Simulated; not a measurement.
The parent structure is CrI₃ in the BiI3 type structure (space group R-3, No. 148; ferromagnetic; layered, stacked along the Cartesian z axis).

```
CrI3
1.0
    3.40909     1.96824     6.49258
   -3.40909     1.96824     6.49258
    0.00000    -3.93648     6.49258
Cr I
2 6
Direct
  0.33385   0.33385   0.33385
  0.66615   0.66615   0.66615
  0.07827   0.73185   0.42930
  0.42930   0.07827   0.73185
  0.73185   0.42930   0.07827
  0.92173   0.26815   0.57070
  0.57070   0.92173   0.26815
  0.26815   0.57070   0.92173
```

Cartesian axes are those of the cell as printed.

Computed with an electronic-structure code, PBE-D3(BJ), PAW, cutoff 420 eV, scalar-relativistic without spin-orbit coupling.

Strains are applied to the cell and any free atomic positions relax; under biaxial strain the out-of-plane vector relaxes too.

One change was made to it. Results:

```tsv
quantity	base	after
gap character	indirect, k = (0.167, 0.167, -1/3) in the run's primitive reciprocal basis → T	indirect, Γ → k = (1/3, -1/2, -1/3) in the run's primitive reciprocal basis
smallest direct gap	1.17 eV	1.01 eV
pressure (mean of the normal stresses, compression positive)	0.0 GPa	5.3 GPa
energy relative to the base (free energy F)	0 meV/atom	+69 meV/atom
```

Question: Which of these changes matches the shifts?
A. isotropic strain +0.92 %
B. isotropic strain −5.47 %
C. biaxial strain −0.62 %, plane normal [001], relaxed out of plane

Answer: B, isotropic strain −5.47 %. For comparison, the gap character in the other runs: biaxial strain −0.62 %, plane normal [001], relaxed out of plane gives indirect, k = (0, -1/2, 0.167) in the run's primitive reciprocal basis → T (that run uses another primitive cell, and the point is equivalent by symmetry to the base's valence-band maximum); isotropic strain +0.92 % gives indirect, k = (0.167, 0.167, -1/3) in the run's primitive reciprocal basis → T.

The magnetic state is the one reached from the starting moments; the real material's order can differ, and small cells can't hold many antiferromagnetic ones. With I present, leaving out spin-orbit coupling can change the band edges. Whether these cells are dynamically stable was not tested.
